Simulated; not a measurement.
Partial pair distribution functions of a relaxed model of amorphous Si$_{64}$, broadened by 0.06 Å; density 2.34 g/cm³. Calculation: PBE, scalar-relativistic without spin-orbit coupling (plane waves to 420 eV, PAW).

The cell was made by melting and quenching with the CHGNet potential and then relaxed with DFT. The hot cell started wider than the set density and was brought back towards it in steps. It is the lowest in DFT energy of 2 quenches. It is a model cell: composition and starting density were chosen by hand, and all elements were melted together. No dispersion term was used. A short ab initio anneal came between quench and relaxation. Its density started from a set value of 2.34 and ended at 2.34 g/cm³. The simulated quench (nominally 120 K/ps over its main leg) is rapid and tends to freeze in more defects than a deposited or slowly cooled glass has. A cell of this size samples the disorder only roughly. The volume was held where the preparation left it, at a PBE pressure of 1.9 GPa. Stress components on the final sampling reach 3.0 GPa. On a 2×2×2 Γ-centred mesh force components of up to 0.20 eV/Å stay, since the relaxation ran on one k-point at (1/4, 1/4, 1/4).

| r (Å) | g Si-Si |
|---|---|
| 2.10 | 0.01 |
| 2.20 | 0.55 |
| 2.30 | 3.97 |
| 2.40 | 4.85 |
| 2.50 | 1.69 |
| 2.60 | 0.39 |
| 2.70 | 0.22 |
| 2.80 | 0.10 |
| 2.90 | 0.05 |
| 3.00 | 0.07 |
| 3.10 | 0.27 |
| 3.20 | 0.45 |
| 3.30 | 0.58 |
| 3.40 | 0.77 |
| 3.50 | 1.24 |
| 3.60 | 1.58 |
| 3.70 | 1.91 |
| 3.80 | 2.07 |
| 3.90 | 1.79 |
| 4.00 | 1.28 |
| 4.10 | 1.15 |
| 4.20 | 1.30 |
| 4.30 | 1.05 |
| 4.40 | 0.89 |
| 4.50 | 0.72 |
| 4.60 | 0.67 |
| 4.70 | 0.64 |
| 4.80 | 0.63 |
| 4.90 | 0.76 |
| 5.00 | 0.70 |
| 5.10 | 0.66 |
| 5.20 | 0.78 |
| 5.30 | 0.83 |
| 5.40 | 1.11 |

Within 2.72 Å each Si has 4.16 Si neighbours on average.
